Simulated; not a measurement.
We look at the energy of configuration A over configuration B. The value is E(A) − E(B).

Cell A: a slab of Si (diamond, Fd-3m) cut along (100), 33 atoms, square cell of 7.74 Å (59.8 Å²), symmetry Pmm2 within 0.02 Å, 8.0 Å thick under 17 Å of vacuum, in-plane vectors held at the crystal's; planes from bottom to top: H8 | Si4 × 5 | Si2 | Si2O; added, foreign or displaced atoms, below the bottom plane and within the planes: Si2 bound through Si to 2 Si at 2.31 Å; eight times H bound to 1 Si at 1.48 Å; O bound to 2 Si at 1.66 Å; spin state with PBE: run without spin, k-point mesh 3×3×1.
```
H8OSi24
1.0
    7.73573     0.00000     0.00000
    0.00000     7.73573     0.00000
    0.00000     0.00000    24.81718
Si H O
24 8 1
Direct
  0.99797   0.99395   0.36111
  0.99797   0.50605   0.36111
  0.50203   0.99395   0.36111
  0.50203   0.50605   0.36111
  0.25000   0.99009   0.41383
  0.25000   0.50991   0.41383
  0.75000   0.99873   0.41604
  0.75000   0.50127   0.41604
  0.25000   0.25000   0.46314
  0.25000   0.75000   0.47324
  0.75000   0.25000   0.47028
  0.75000   0.75000   0.47167
  0.00824   0.25000   0.52064
  0.99772   0.75000   0.52784
  0.49176   0.25000   0.52064
  0.50228   0.75000   0.52784
  0.00434   0.00653   0.57916
  0.00434   0.49347   0.57916
  0.49566   0.00653   0.57916
  0.49566   0.49347   0.57916
  0.25000   0.03691   0.63550
  0.25000   0.46309   0.63550
  0.75000   0.10477   0.61676
  0.75000   0.39523   0.61676
  0.00362   0.15059   0.32705
  0.98710   0.85475   0.32042
  0.98710   0.64525   0.32042
  0.00362   0.34941   0.32705
  0.49638   0.15059   0.32705
  0.51290   0.85475   0.32042
  0.51290   0.64525   0.32042
  0.49638   0.34941   0.32705
  0.25000   0.25000   0.64378
```

Cell B: a slab of Si (diamond, Fd-3m) cut along (100), 33 atoms, square cell of 7.74 Å (59.8 Å²), symmetry Pm within 0.02 Å, 9.7 Å thick under 15 Å of vacuum, in-plane vectors held at the crystal's; planes from bottom to top: H4 | Si4H4 | Si4 × 4 | Si3 | Si | O, its two faces unlike (dipole correction applied); added, foreign or displaced atoms, above the top plane and below the bottom plane and within the planes: Si2O bound through Si to 2 Si at 2.28 Å; Si2 bound through Si to 2 Si at 2.28 Å; eight times H bound to 1 Si at 1.50 Å; spin state with PBE: net moment 0.7 μB a cell, k-point mesh 3×3×1.
```
H8OSi24
1.0
    7.73573     0.00000     0.00000
    0.00000     7.73573     0.00000
    0.00000     0.00000    24.82582
Si H O
24 8 1
Direct
  0.99874   0.98551   0.35984
  0.99761   0.48975   0.36066
  0.50126   0.98551   0.35984
  0.50239   0.48975   0.36066
  0.25000   0.03424   0.41048
  0.25000   0.53861   0.41064
  0.75000   0.03215   0.41198
  0.75000   0.53372   0.41378
  0.25000   0.28633   0.46400
  0.25000   0.78567   0.46698
  0.75000   0.28026   0.46732
  0.75000   0.78512   0.46869
  0.00450   0.27736   0.51951
  0.00205   0.78447   0.52318
  0.49550   0.27736   0.51951
  0.49795   0.78447   0.52318
  0.01820   0.03413   0.57755
  0.00589   0.52933   0.57519
  0.48180   0.03413   0.57755
  0.49411   0.52933   0.57519
  0.25000   0.10743   0.63666
  0.25000   0.40953   0.61069
  0.75000   0.13536   0.59838
  0.75000   0.43028   0.61261
  0.99574   0.05986   0.30419
  0.99885   0.79319   0.35191
  0.99187   0.55923   0.30441
  0.99958   0.29666   0.35398
  0.50426   0.05986   0.30419
  0.50115   0.79319   0.35191
  0.50813   0.55923   0.30441
  0.50042   0.29666   0.35398
  0.25000   0.04803   0.69636
```

Computed with an electronic-structure code (plane waves, PAW), the program's default PAW set, cutoff 420 eV. The structures are at rest with PBE, within the held lattices. Neutral cells; Fermi-Dirac smearing of at most 0.05 eV in the solids, energies taken to zero width. Larger cells are relaxed from a start prepared with the learned potential CHGNet, on a coarser mesh till forces fall under 0.03 eV/Å, which some starts already meet. A dispersion term (D3(BJ), or D4 for r2SCAN) was computed beside these levels and is taken off wherever the name lacks it. No zero-point or thermal terms. The structures are the rest points that the relaxations reached, not proven lowest. No search over spin orders was made beyond those shown. No correction for cell size. Cell A has symmetry Pmm2 within 0.02 Å and got no random move, so less symmetric positions, which may lie lower, weren't tried.

Problem. Estimate the value that PBE returns for this input.

Solution. -0.32 eV for A less B, so A lies lower.

The program is a quantum-chemistry and plane-wave code.
